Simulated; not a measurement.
Start from a 16-atom supercell of BN in the zinc blende structure (space group F-43m, No. 216; a = 3.6247 Å) at its relaxed geometry.

Method: PBE (PAW; 420 eV plane waves; without spin-orbit coupling).

For the base:

The pressure is 0.0 GPa and the mean distance from the defect site to its nearest host atoms is 1.57 Å.

Now apply this change: one N atom is replaced by As, atoms relaxed at fixed cell, starting from a slightly rattled geometry.

Q: How does this affect the pressure, mean distance from the defect site to its nearest host atoms and largest displacement of a host atom from its site in the perfect cell?

A: The pressure goes from zero to 58.6 GPa; the mean distance from the defect site to its nearest host atoms grows by 0.18 Å (1.57 Å → 1.75 Å); the largest displacement of a host atom from its site in the perfect cell comes out as 0.18 Å.

The cell is small, so the values are those of an ordered compound at a high defect concentration; dilute-limit values will differ. The defect cell was run spin-polarised and ends with 0.0 μB, as expected for As on a N site, since the two elements have the same number of valence electrons.
